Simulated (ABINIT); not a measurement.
Worked example: self-consistent single point of LiMnN2 (I-42d, 8 atoms in the cell) in ABINIT

Method: PBEsol, norm-conserving pseudopotentials (PseudoDojo nc-sr-04 PBEsol standard) (plane waves; ABINIT 10.0.3).

The input file:

```
# LiMnN2, PseudoDojo nc-sr-04 PBEsol standard
pp_dirpath "./"
pseudos "Li.upf, Mn.upf, N.upf"
acell 3*1.0
rprim
        -4.3098794752    4.3098794752    7.9294042025
         4.3098794752   -4.3098794752    7.9294042025
         4.3098794752    4.3098794752   -7.9294042025
natom 8
ntypat 3
znucl 3 25 7
typat 1 1 2 2 3 3 3 3
xred
         0.2500000000    0.7500000000    0.5000000000
         0.5000000000    0.5000000000    0.0000000000
         0.7500000000    0.2500000000    0.5000000000
         0.0000000000    0.0000000000    0.0000000000
         0.3750000000    0.9434800000    0.0684800000
         0.0565200000    0.1250000000    0.4315200000
         0.8750000000    0.3065200000    0.9315200000
         0.6934800000    0.6250000000    0.5684800000
ecut 48 Ha
nsppol 2
spinat
      0 0 0
      0 0 0
      0 0 4
      0 0 4
      0 0 0
      0 0 0
      0 0 0
      0 0 0
occopt 7
tsmear 0.2 eV
nband 41
kptopt 1
ngkpt 5 5 5
nshiftk 1
shiftk 0 0 0
nstep 60
toldfe 1.0e-09
prtwf 0
prtden 0
prtvol 1
enunit 1
```

Log, with long lists cut:

```
 Symmetries : space group I-4 2 d (#122); Bravais tI (body-center tetrag.)

 -outvars: echo values of preprocessed input variables --------
            acell      1.0000000000E+00  1.0000000000E+00  1.0000000000E+00 Bohr
             ecut      4.80000000E+01 Hartree
           enunit           1
              ixc     -116133
         kptrlatt        5    0    0      0    5    0      0    0    5
          kptrlen      4.30987948E+01
            natom           8
            nband          41
            ngfft          64      64      64
             nkpt          18
           nspden           2
           nsppol           2
            nstep          60
             nsym           8
           ntypat           3
           occopt           7
            rprim     -4.3098794752E+00  4.3098794752E+00  7.9294042025E+00
                       4.3098794752E+00 -4.3098794752E+00  7.9294042025E+00
                       4.3098794752E+00  4.3098794752E+00 -7.9294042025E+00
          spgroup         122
           spinat      0.0000000000E+00  0.0000000000E+00  0.0000000000E+00
                       0.0000000000E+00  0.0000000000E+00  0.0000000000E+00
                       0.0000000000E+00  0.0000000000E+00  4.0000000000E+00
                       0.0000000000E+00  0.0000000000E+00  4.0000000000E+00
                       0.0000000000E+00  0.0000000000E+00  0.0000000000E+00
                       0.0000000000E+00  0.0000000000E+00  0.0000000000E+00
                       0.0000000000E+00  0.0000000000E+00  0.0000000000E+00
                       0.0000000000E+00  0.0000000000E+00  0.0000000000E+00
           toldfe      1.00000000E-09 Hartree
           tsmear      7.34986508E-03 Hartree
            typat      1  1  2  2  3  3  3  3
             xred      2.5000000000E-01  7.5000000000E-01  5.0000000000E-01
                       5.0000000000E-01  5.0000000000E-01  0.0000000000E+00
   [... lines left out ...]
                       6.9348000000E-01  6.2500000000E-01  5.6848000000E-01
            znucl        3.00000   25.00000    7.00000

== DATASET  1 ==================================================================

 Real(R)+Recip(G) space primitive vectors, cartesian coordinates (Bohr,Bohr^-1):
 R(1)= -4.3098795  4.3098795  7.9294042  G(1)=  0.0000000  0.1160125  0.0630564
 R(2)=  4.3098795 -4.3098795  7.9294042  G(2)=  0.1160125  0.0000000  0.0630564
 R(3)=  4.3098795  4.3098795 -7.9294042  G(3)=  0.1160125  0.1160125  0.0000000
 Unit cell volume ucvol=  5.8915667E+02 bohr^3
 Angles (23,13,12)=  1.28946449E+02  1.28946449E+02  7.50967554E+01 degrees

 getcut: wavevector=  0.0000  0.0000  0.0000  ngfft=  64  64  64
         ecut(hartree)=     48.000   => boxcut(ratio)=   2.05187

12 -116133 1 -1 1944                          pspcod,pspxc,lmax,lloc,mmax
     nproj     2     2     0

12 -116133 2 -1 1448                          pspcod,pspxc,lmax,lloc,mmax
     nproj     2     2     2

12 -116133 1 -1 1058                          pspcod,pspxc,lmax,lloc,mmax
     nproj     2     2     0

   3.28881249E+03                                ecore*ucvol(ha*bohr**3)

_setup2: Arith. and geom. avg. npw (full set) are    9357.144    9357.133
--- !BeginCycle
solver: {iscf: 7, nstep: 60, nline: 4, wfoptalg: 0, }
tolerances: {toldfe: 1.00E-09, }
...

     iter   Etot(hartree)     deltaE(h) residm    vres2    magn
 ETOT  1  -271.01622090698    -2.71E+02 2.43E-01 2.45E+04 3.998
 ETOT  2  -252.64936633994     1.84E+01 5.37E-02 3.26E+05 0.498
 ETOT  3  -273.07735613399    -2.04E+01 6.82E-02 3.60E+03 2.540
 ETOT  4  -273.31105925376    -2.34E-01 1.86E-02 5.52E+02 2.627
 ETOT  5  -273.33960039938    -2.85E-02 2.03E-03 1.06E+02 2.526
 ETOT  6  -273.34763070221    -8.03E-03 1.90E-03 2.98E+00 2.400
   [... 6 lines left out ...]
 ETOT 13  -273.34941012168    -1.29E-07 1.12E-03 3.87E-05 1.591
 ETOT 14  -273.34941012692    -5.23E-09 2.75E-04 1.52E-05 1.591
 ETOT 15  -273.34941012793    -1.01E-09 4.29E-04 2.80E-06 1.592
 ETOT 16  -273.34941012827    -3.47E-10 9.02E-05 3.55E-07 1.591
 ETOT 17  -273.34941012837    -9.48E-11 1.28E-04 3.37E-08 1.591
 At SCF step   17, etot is converged :
  for the second time, diff in etot=  9.476E-11 < toldfe=  1.000E-09

 Cartesian components of stress tensor (hartree/bohr^3)
  sigma(1 1)=  1.84861466E-04  sigma(3 2)=  0.00000000E+00
  sigma(2 2)=  1.84861466E-04  sigma(3 1)=  0.00000000E+00
  sigma(3 3)=  2.04048592E-04  sigma(2 1)=  0.00000000E+00

 Integrated electronic and magnetization densities in atomic spheres:
 Radius=ratsph(iatom), smearing ratsm=  0.0000. Diff(up-dn)=approximate z local magnetic moment.
 Atom    Radius    up_density   dn_density  Total(up+dn)  Diff(up-dn)
    1   2.00000     1.142812     1.138179      2.280991     0.004633
    2   2.00000     1.142812     1.138179      2.280991     0.004633
    3   2.00000     6.986659     6.226642     13.213301     0.760018
    4   2.00000     6.986659     6.226642     13.213301     0.760018
    5   2.00000     2.589629     2.587192      5.176821     0.002437
    6   2.00000     2.589629     2.587192      5.176821     0.002437
    7   2.00000     2.589629     2.587192      5.176821     0.002437
    8   2.00000     2.589629     2.587192      5.176821     0.002437
  Sum:             26.617458    25.078409     51.695867     1.539049
 Total magnetization (from the atomic spheres):             1.539049
 Total magnetization (exact up - dn):                       1.591228

 ----iterations are completed or convergence reached----

 reduced coordinates (array xred) for    8 atoms
       0.250000000000      0.750000000000      0.500000000000
       0.500000000000      0.500000000000      0.000000000000
       0.750000000000      0.250000000000      0.500000000000
       0.000000000000      0.000000000000      0.000000000000
       0.375000000000      0.943480000000      0.068480000000
       0.056520000000      0.125000000000      0.431520000000
       0.875000000000      0.306520000000      0.931520000000
       0.693480000000      0.625000000000      0.568480000000
 cartesian forces (eV/Angstrom) at end:
    1      0.00000000000000    -0.00000000000000    -0.00000000000000
    2     -0.00000000000000    -0.00000000000000    -0.00000000000000
   [... lines left out ...]
 Fermi (or HOMO) energy (eV) =   4.97361   Average Vxc (eV)= -10.66808
   [... lines left out ...]
 -74.60988  -74.60268  -43.68830  -43.63583  -43.43964  -43.43964  -43.40973  -43.40973
 -39.40054  -39.38734  -10.30365   -8.70563   -8.70563   -8.63354   -0.38926    0.01736
   0.12178    0.12178    0.23031    0.75685    0.79748    1.53303    1.53303    1.94431
   3.04527    3.04527    4.18391    4.90912    5.20376    5.20376    5.70939    6.50626
   6.89509    9.13071    9.13071    9.40577    9.60633   11.08998   13.58133   13.58133
  16.11973
 prteigrs : prtvol=0 or 1, do not print more k-points.

--- !EnergyTerms
comment             : Components of total free energy in Hartree
kinetic             :  1.32901928593281E+02
hartree             :  9.69222839591699E+01
xc                  : -5.13169837859225E+01
Ewald energy        : -1.42742962261765E+02
psp_core            :  5.58223755566896E+00
local_psp           : -2.88153209892643E+02
non_local_psp       : -2.65395259469209E+01
internal            : -2.73346231779131E+02
'-kT*entropy'       : -3.17834923834647E-03
total_energy        : -2.73349410128370E+02
total_energy_eV     : -7.43821572690764E+03
band_energy         : -3.74592785303736E+01
...

-Cartesian components of stress tensor (GPa)         [Pressure= -5.6270E+00 GPa]
- sigma(1 1)=  5.43881118E+00  sigma(3 2)=  0.00000000E+00
- sigma(2 2)=  5.43881118E+00  sigma(3 1)=  0.00000000E+00
- sigma(3 3)=  6.00331582E+00  sigma(2 1)=  0.00000000E+00

 Calculation completed.
```

The run converged in 17 iterations.

The starting cell comes from a database of computed structures (which also holds hypothetical and non-ambient phases and stackings), without a prior relaxation at this level. The moments shrank to a small part of their start, a low-spin state that need not be the lowest. With a pressure of about -6 GPa the cell is away from its equilibrium volume at this level.

Cost on one core of a shared machine: roughly 9 min.
